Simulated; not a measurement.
## V3Ga under a change: pressure 1.5 GPa

Start from V₃Ga in the A15 (Cr3Si type) structure (space group Pm-3n, No. 223; a = 4.723 Å; a cell from a computed database, its experimental status unchecked).

The change: cell and atoms relaxed at a pressure of 1.5 GPa.

Computed with DFT with PBEsol, PAW potentials and a 420 eV plane-wave cutoff, no spin-orbit coupling. k-mesh 10×10×10 (Γ-centred); smearing 0.05 eV (Fermi–Dirac).

| quantity | base | changed | shift |
|---|---|---|---|
| enthalpy H = E + PV relative to the base's energy | – | +0.12 eV/atom | – |
| band gap | zero | zero | – |

Final structure:

```
V3Ga
1.0
    4.71009     0.00000     0.00000
    0.00000     4.71009     0.00000
    0.00000     0.00000     4.71009
V Ga
6 2
Direct
  0.50000   0.25000   0.00000
  0.50000   0.75000   0.00000
  0.25000   0.00000   0.50000
  0.75000   0.00000   0.50000
  0.00000   0.50000   0.25000
  0.00000   0.50000   0.75000
  0.50000   0.50000   0.50000
  0.00000   0.00000   0.00000
```

Load acts through the strain it causes; cell and atoms are relaxed under it. Whether these cells are dynamically stable was not tested. Starting moments died away, wholly or in part, for the base; another magnetic solution may exist. All final runs are without spin polarisation. V3Ga has a high density of states at the Fermi level and may be magnetic at this level.
